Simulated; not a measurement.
**HgI2 (P4₂/nmc, No. 137, 24 atoms in the cell; start mp-568742)**

Calculation: PBEsol (plane waves, PAW).

Settings: plane-wave cutoff 500 eV, 6×6×4 k mesh (along the axes of the cell as run), gaussian smearing 0.02 eV, scalar-relativistic PAW data made under PBE.

Cell (relaxed at this level):

```
CELL_PARAMETERS angstrom
      8.84172     0.00000     0.00000
      0.00000     8.84172     0.00000
      0.00000     0.00000    12.36558
ATOMIC_POSITIONS crystal
  Hg 0.24999 0.50000 0.87416
  Hg 0.00000 0.74999 0.37416
  Hg 0.75001 0.50000 0.87416
  Hg 0.00000 0.25001 0.37416
  Hg 0.74999 0.00000 0.62584
  Hg 0.50000 0.75001 0.12584
  Hg 0.25001 0.00000 0.62584
  Hg 0.50000 0.24999 0.12584
  I  0.00000 0.00000 0.76568
  I  0.50000 0.50000 0.26568
  I  0.50000 0.50000 0.73432
  I  0.00000 0.00000 0.23432
  I  0.50000 0.00000 0.26624
  I  0.50000 0.00000 0.76624
  I  0.00000 0.50000 0.23376
  I  0.00000 0.50000 0.73376
  I  0.23617 0.76383 0.00000
  I  0.73617 0.73617 0.50000
  I  0.76383 0.23617 0.00000
  I  0.26383 0.26383 0.50000
  I  0.26383 0.73617 0.50000
  I  0.76383 0.76383 0.00000
  I  0.73617 0.26383 0.50000
  I  0.23617 0.23617 0.00000
```

```
Item                            Value
--------  ---------------------------
band gap  1.26 eV (on the SCF k mesh)
```

Note: the relaxation could not lower the start's symmetry, so the cell can be a saddle point above a distorted one.

Spin–orbit coupling is not included; with these elements it can move the gap by several tenths of an eV or more.

Computed values are for the static lattice.

A start named mp-… is a Materials Project structure, which need not be a measured phase.

The program is a code for electronic structure.
